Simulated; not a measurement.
F on the 1x1 (001) surface of tetragonal WSi2 (cut with top plane Si), one in a 2x2 cell: adsorption energies (eV for each) against ½ F2(g) (plane waves, PAW). Structures relaxed with PBE; the other functionals are single points on them, with slab and gas at the same level. No dispersion, zero-point or thermal terms. Symmetry kept F from moving sideways off each starting site, so a row need not be a stable minimum.

Set-up: 25 atoms, 6.4 Å thick at the start under the adsorbate (thin: gaps and levels are the slab's own); mesh 5x5x1; 0.1 eV smearing; dipole correction on; 12 atoms held, the rest relaxed; each run with such symmetry as its start has; no spin, no spin-orbit, no U, no dispersion correction.

```json
[
 {"site": "top Si", "PBE": "-4.35", "RPBE": "-4.23", "r2SCAN": "[?]"},
 {"site": "over W at depth 1.3 Å", "PBE": "-2.90", "RPBE": "-2.68", "r2SCAN": "[?]"},
 {"site": "bridge Si-Si (span 3.2 Å)", "PBE": "-2.93", "RPBE": "-2.77", "r2SCAN": "[?]"}
]
```

### Question
Some entries are withheld; supply them.

### Answer

- top Si, r2SCAN: -4.59
- over W at depth 1.3 Å, r2SCAN: -2.94
- bridge Si-Si (span 3.2 Å), r2SCAN: -2.94

RPBE moves the energies by 0.17 eV on average against PBE and puts 'top Si' lowest, as PBE does. r2SCAN moves the energies by -0.10 eV on average against PBE and puts 'top Si' lowest, as PBE does.

The program is a quantum-chemistry and plane-wave code.
